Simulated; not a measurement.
## HgS, response to strain

Take HgS in the zinc blende structure (space group F-43m, No. 216; a = 5.9916 Å) as the base. Axes: x, y, z lie along the cube axes.

Strains are applied to the cell and any free atomic positions relax; under biaxial strain the out-of-plane vector relaxes too.

All numbers come from DFT with PBE, PAW potentials and a 420 eV plane-wave cutoff, spin-orbit coupling left out.

Candidates:
(a) biaxial strain −2.50 %, plane normal [111], relaxed out of plane
(b) biaxial strain +0.83 %, plane normal [111], relaxed out of plane
(c) biaxial strain +1.25 %, plane normal [111], relaxed out of plane
(d) biaxial strain −0.42 %, plane normal [111], relaxed out of plane
(e) biaxial strain −2.08 %, plane normal [111], relaxed out of plane

Notes on the quantities. energy relative to the base: free energy F.

**Question.** Order them by energy relative to the base, lowest first.

**Answer.** (d) biaxial strain −0.42 %, plane normal [111], relaxed out of plane (+0.3 meV/atom), (b) biaxial strain +0.83 %, plane normal [111], relaxed out of plane (+1.0 meV/atom), (c) biaxial strain +1.25 %, plane normal [111], relaxed out of plane (+2.3 meV/atom), (e) biaxial strain −2.08 %, plane normal [111], relaxed out of plane (+6.4 meV/atom), (a) biaxial strain −2.50 %, plane normal [111], relaxed out of plane (+9.2 meV/atom)

A case with no gap was solved on a k-mesh chosen for an insulator, which is coarse for it. Whether these cells are dynamically stable was not tested. All final runs are without spin polarisation.
